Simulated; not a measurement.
## A computed series for hypothetical Fm-3m WSe2: element substitutions

The parent structure is WSe$_{2}$ (space group Fm-3m, No. 225; a = 6.266 Å; ferromagnetic; a hypothetical phase, not in the database extracts checked).

Each row replaces one element on all its sites; cell and atoms are relaxed.

All numbers come from PBE/PAW, no spin-orbit coupling, earlier PAW set.

| variant | density | shortest interatomic distance |
|---|---|---|
| base | 9.23 g/cm³ | 2.713 Å |
| Se → Ge | 9.50 g/cm³ | 2.653 Å |
| W → Mo | [?] | 2.719 Å |
| W → Os | [?] | 2.627 Å |
| Se → I | [?] | 2.916 Å |

Q: What belongs in the blanks?

A: 
- W → Mo, density: 6.81 g/cm³
- W → Os, density: 10.36 g/cm³
- Se → I, density: 9.51 g/cm³

The magnetic state is the one reached from the starting moments; the real material's order can differ, and small cells can't hold many antiferromagnetic ones. Stability against distortions was not tested. As relaxed here, WGe2, MoSe2, OsSe2 and WI2 are hypothetical phases, not in the database extracts checked. Spin-polarised in the final run: base and MoSe2; the other runs are not. WGe2 has a high density of states at the Fermi level and may be magnetic at this level.
